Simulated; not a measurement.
Al4C3 (R-3m, No. 166) was calculated with rVV10 (PAW).

Run with plane-wave cutoff 520 eV, 12×12×12 k mesh, Fermi–Dirac smearing 0.01 eV, scalar-relativistic PAW data made under PBE.

Cell (relaxed at this level):

Al4C3 is modelled in the trigonal space group R-3m, hexagonal axes (No. 166), Pearson symbol hR7. Cell: a = 3.3588 Å, b = 3.3588 Å, c = 25.1939 Å, α = 90.00°, β = 90.00°, γ = 120.00°. Al1 on 6c has 3 C at 1.969 Å and 1 C at 2.194 Å and 3 Al at 2.683 Å. Al2 on 6c is surrounded by 1 C at 1.929 Å and 3 C at 2.183 Å (tetrahedral). C1 on 6c is surrounded by 4 Al at 1.929–1.969 Å and 1 Al at 2.194 Å (trigonal bipyramidal). C2 on 3a is coordinated by 6 Al at 2.183 Å (octahedral). (Neighbours: up to the widest gap in distance over summed covalent radii, below 1.35, at either atom; cation-cation and far metal-metal contacts left out.)
(The calculation used a cell of 7 atoms; values per cell refer to that cell.)

Problem. Predict the bulk modulus B0, smallest direct gap on the k points sampled, pressure derivative B′ of the bulk modulus, band gap and direct gap at Γ.

Solution. 
* **bulk modulus B0**: 154 GPa
* **smallest direct gap on the k points sampled**: 2.15 eV
* **pressure derivative B′ of the bulk modulus**: 4.0
* **band gap**: 1.48 eV (indirect)
* **direct gap at Γ**: 2.90 eV

Note: the bulk modulus comes from volumes at which shape and atoms were relaxed.

Computed values are for the static lattice.

Computing time: roughly 9 core-minutes.
